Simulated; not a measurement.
ZnGeP2: response to strain

Start from ZnGeP₂ in the chalcopyrite structure (space group I-42d, No. 122).

```xyz
8
Lattice="-2.7499 2.7499 5.4224 2.7499 -2.7499 5.4224 2.7499 2.7499 -5.4224" Properties=species:S:1:pos:R:3 pbc="T T T"
Zn     0.0000     0.0000     0.0000
Zn     0.0000     2.7499     2.7112
Ge     0.0000     0.0000     5.4224
Ge     2.7499     0.0000     2.7112
P      1.3564     1.3750     6.7780
P      1.3750    -1.3564     4.0668
P      1.3936     1.3750     1.3556
P      1.3750     4.1063    -1.3556
```

Cartesian axes are those of the cell as printed.

Strains are applied to the cell and any free atomic positions relax; under biaxial strain the out-of-plane vector relaxes too.

Calculations: Kohn–Sham DFT with the PBE functional, run with PAW and 420 eV plane waves, no spin-orbit coupling.

Notes on the quantities. pressure: mean of the normal stresses, compression positive; band gap: an upper bound: an edge found on the path is not a true extremum; the base alone.

```tsv
variant	shortest interatomic distance	pressure	out-of-plane strain	band gap
base	2.360 Å	0.00 GPa	–	1.14 eV
biaxial strain +1.50 %, plane normal [001], relaxed out of plane	2.369 Å	-1.18 GPa	-1.32 %	1.01 eV
biaxial strain +2.25 %, plane normal [001], relaxed out of plane	2.374 Å	-1.72 GPa	-1.99 %	0.93 eV
biaxial strain +3.00 %, plane normal [001], relaxed out of plane	2.379 Å	-2.23 GPa	-2.67 %	0.85 eV
```

Stability against distortions was not tested.
